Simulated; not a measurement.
**Sc3InN (Pm-3m, No. 221, 5 atoms in the cell; start mp-31055): properties by level of theory**

```
level (code)     equilibrium lattice constant a (Å)  cohesive energy (eV/atom)
---------------  ----------------------------------  -------------------------
LDA                                  4.369                       6.07
PBE                                    ___                        ___
PBEsol                               4.416                       5.59
```

Task: Fill in the missing entries.

Result: 
- PBE, equilibrium lattice constant a (Å): 4.470
- PBE, cohesive energy (eV/atom): 5.11

Caveats: the relaxation could not lower the start's symmetry, so the cell can be a saddle point above a distorted one (LDA, PBE, PBEsol). The program's density-functional and Hartree–Fock values are scalar-relativistic unless marked +SOC, with PAW data made under PBE.

Free atoms are spin-polarised, in the lowest state found; at levels without +SOC their spin–orbit coupling is left out.

Static lattice: no zero-point or thermal effects.

A start named mp-… is a Materials Project structure, which need not be a measured phase.
